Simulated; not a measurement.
## Phonons of GaP in the zinc blende structure at temperature

Method: the stochastic self-consistent harmonic approximation in a 3×3×3 supercell, PBEsol functional, plane-wave PAW. The cell is fixed at its relaxed static size. Melting and transitions to other phases are not modelled. An odd repeat of the supercell leaves out some zone-boundary points, where instabilities often lie. Frequencies in cm⁻¹ at q = (0.00, 0.00, 0.33) (fractions of the primitive reciprocal vectors), each column in ascending order, rows equal in every column written once; i marks an imaginary mode. The auxiliary (Gaussian) frequencies are positive by construction; the free-energy Hessian decides stability.

```tsv
harmonic	Gaussian 300 K	Hessian 300 K	Gaussian 600 K	Hessian 600 K
73	72	71	71	70
196	195	194	195	191
354	353	348	352	341
372	371	367	369	361
```

The pressure at 300 K in this cell is 0.55 ± 0.01 GPa and the pressure at 600 K in this cell comes out as 0.91 ± 0.01 GPa. The pressure near 300 K by path-integral sampling of the fitted surface comes out as 0.55 GPa and the pressure near 600 K by path-integral sampling of the fitted surface comes out as 0.90 GPa. The static pressure comes out as 0.04 GPa.

Over all wave vectors of the supercell the softest harmonic mode is 73 cm⁻¹ at q = (0.00, 0.00, 0.33); the softest of the Hessian is 71 cm⁻¹ at q = (0.00, 0.00, 0.33) at 300 K (error under 1; the run's verdict: stable), 70 cm⁻¹ at q = (0.00, 0.00, 0.33) at 600 K (error under 1; the run's verdict: stable).
